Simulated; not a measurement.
## A self-consistent single point of YN (I4mm, 2 atoms in the cell) with the unnamed code

Method: PBE (plane waves, PAW; the unnamed code).

Input:

Unnamed-code input:
```yaml
crystal:
  lattice:
    - [0.000000, 2.427800, 2.427800]
    - [2.427800, 0.000000, 2.427800]
    - [2.427800, 2.427800, 0.000000]
  atoms:
    - { symbol: Y, position: [0.010297, 0.010297, -0.010297] }
    - { symbol: N, position: [0.500000, 0.500000, 0.500000] }
basis:
  ecutwfc: 420.0 eV
kpoints:
  mp_grid:
    grid: [9, 9, 9]
hamiltonian:
  xc: pbe
  pseudopotentials:
    kind: paw
scf:
  occupations:
    method: fermi_dirac
    width: 0.01 eV
output:
  forces: true
  eigenvalues: true
  stress: true
```

Output (repeated stretches shortened):

```
WARN dft: RAYON_NUM_THREADS=1 ignored (pool sized by the plan → 1); use --threads N
Pseudopotentials: kind: paw
Pseudopotential: Y, paw, valence charge 11
Pseudopotential: N, paw, valence charge 5
Crystal: 2 atoms, lattice volume = 28.620 Å³
Basis set: ecut = 420 eV, 537 PW (Γ), exchange–correlation on 48×48×48 points (8 copies of the dense FFT grid, shifted against one another)
Bands: 12, of which v1, the nominal top of the filled ones, is band 8 counted from 1 (7 counted from 0)
Symmetry: 8 space group operations
Space group: I4mm (ITA 107), of the structure as read, at distance tolerance 3.1e-5 Å
k-points: 75 of 729 (time reversal used)
Initial density: superposition of atomic densities (neutral atoms: chi_scale 0, normalization atom), corrected by the library's trained network
Initial wavefunctions: pseudopotential atomic-orbital guess
Eigensolver: davidson
Functional: x = pbe(κ = 0.804, μ = 0.2195149727645171), c = pbe(β = 0.06672455060314922)
SCF iter   1: F=—  HF=-4236.063559 eV  |F-HF|=—  |Δ(HF+E_count)|=         —  Δρ=5.04e-4  dr2=3.44e-5  ethr=1.77e-3  ⟨swp⟩=6.1  Hψ=4850  notcnv=0
all-band conjugate gradients solve this SCF's bands
preconditioner: auto → none
SCF iter   2: F=—  HF=-4236.063568 eV  |F-HF|=—  |Δ(HF+E_count)|=   9.33e-6  Δρ=2.35e-4  dr2=5.64e-6  ethr=2.15e-7  ⟨swp⟩=3.0  Hψ=2602  notcnv=0
SCF iter   3: F=—  HF=-4236.063581 eV  |F-HF|=—  |Δ(HF+E_count)|=   1.23e-5  Δρ=1.15e-4  dr2=1.05e-6  ethr=3.53e-8  ⟨swp⟩=2.1  Hψ=1434  notcnv=0
iter 4 did not close the SCF: its close was put off for the readings that it lacked (scf_convergence_deferred on its scf_iter line)
SCF iter   4: F=-4236.063586 eV  HF=-4236.063586 eV  |F-HF|=1.10e-8  |Δ(HF+E_count)|=   5.05e-6  Δρ=9.82e-6  dr2=1.49e-8  ethr=6.53e-9  ⟨swp⟩=2.0  Hψ=1424  notcnv=0
iter 5 did not close the SCF: its close was put off for the readings that it lacked (scf_convergence_deferred on its scf_iter line)
SCF iter   5: F=-4236.063586 eV  HF=-4236.063586 eV  |F-HF|=1.40e-9  |Δ(HF+E_count)|=   1.66e-8  Δρ=3.41e-6  dr2=2.26e-9  ethr=9.29e-11  ⟨swp⟩=2.0  Hψ=1490  notcnv=0
SCF iter   6: F=-4236.063586 eV  HF=-4236.063586 eV  |F-HF|=2.91e-11  |Δ(HF+E_count)|=  5.33e-10  Δρ=7.02e-7  dr2=6.61e-11  ethr=1.41e-11  ⟨swp⟩=1.4  Hψ=2643  notcnv=0
SCF 1 converged in 6 iterations: F = -4236.063586 eV  dr2 = 6.61e-11
SCF converged after 6 iterations
Free energy (F): -4236.063586 eV
Harris-Foulkes:  -4236.063586 eV  (|F-HF|=2.91e-11)
Internal energy: -4236.063586 eV  (E = F + TS)
E sigma→0 (E₀):  -4236.063586 eV
Entropy (-TS):   -0.000000 eV (-0.000 meV/atom)
Fermi energy:    12.358187 eV
--- Per-component energies (eV) ---
  E_band       = -44.845870
  E_kinetic    = 438.656365
  E_local      = -594.733493  (includes V_loc(G=0)·N_el)
  E_nonlocal   = 94.885238
  E_hartree    = 183.618881
  E_xc         = -236.087205
  E_vxc        = -278.999555  (∫ρ·V_xc dr)
  E_paw        = -2952.243013  (= ΣΔE_a)
  E_vpaw       = -71.892382  (= ΣTr[D̂ρ^β])
  E_aug_tail   = 0.000098  (compensation charges beyond the density's cutoff)
  E_ewald      = -1170.160457
  E_smearing   = -0.000000  (= −TS)
  E_closure    = 0.000000  (closes the sum)
  Σ components = -4236.063586   (vs F -4236.063586, Δ=0.00e0)
--- Forces (eV/Å), atoms counted from 1 ---
  atom   1  Y      0.00000000     0.00000000    -0.08991742
  atom   2  N      0.00000000     0.00000000     0.08991820
  max |Σ_I F_I| component: 7.84e-7 eV/Å
--- Stress (GPa, compression-positive) ---
        5.153364       0.000000       0.000000
        0.000000       5.153364       0.000000
        0.000000       0.000000       5.751845
  P = ⅓ Tr σ = 5.3529 GPa (53.529 kbar)
  The stress holds the Pulay correction. Without it, at fixed plane waves, as pw.x and ABINIT print it: P = 5.0670 GPa
--- Band table (eV; the first three rows and the last of 75) ---
  k-point 0: bands = ["-28.4470", "-8.0845", "-8.0840", "-8.0840", "-0.6811", "12.2361", "12.2361", "12.2396", "15.4355", "15.4607", "15.4607", "16.6155"]
  k-point 1: bands = ["-28.4318", "-8.2490", "-8.0945", "-8.0945", "-0.4581", "11.4778", "11.8236", "11.8473", "15.5234", "15.7546", "15.7561", "17.3074"]
  k-point 2: bands = ["-28.3931", "-8.6339", "-8.1209", "-8.1209", "0.0865", "10.1292", "11.0373", "11.0503", "15.8316", "16.5472", "16.5499", "18.6767"]
  k-point 74: bands = ["-28.2735", "-8.9652", "-8.5093", "-8.4138", "-0.1638", "10.7807", "11.1880", "11.6318", "13.1633", "19.7052", "19.7086", "19.9781"]
```

The run converged in 6 iterations.

The starting cell has typed, rounded lattice constants, without a prior relaxation at this level. Its lattice was rescaled by up to half a per cent. One atom was moved a little off its site on purpose. With a pressure of about 5 GPa the cell is away from its equilibrium volume at this level. The unnamed code's pressure includes its estimate of the finite-basis (Pulay) stress. Another mesh or the band path of this cell gives a smaller gap, so this value is not converged in the mesh.
